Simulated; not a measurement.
A constructed model of the (111) surface of fcc Ir, (√3x√3)R30° surface alloy, Ti on one Ir site of the top plane (bottom of the slab: a bare face, its two planes held)

Computed with PBE (plane waves to 420 eV, PAW).

Set-up: 18 atoms, 11.2 Å thick at the start with caps and adatoms (thin: gaps and levels are the slab's own); mesh 9x9x1; 0.1 eV smearing; dipole correction on; 6 atoms held, the rest relaxed; symmetry of the start imposed; no spin, no spin-orbit, no U. It is one candidate, not shown to be the stable structure of the face.

```
Property                                                      Result
-----------------------------  -------------------------------------
work function of the top face                                5.03 eV
energy released by relaxation                                0.18 eV
cost                           about 8 core-minutes (a rough figure)
```
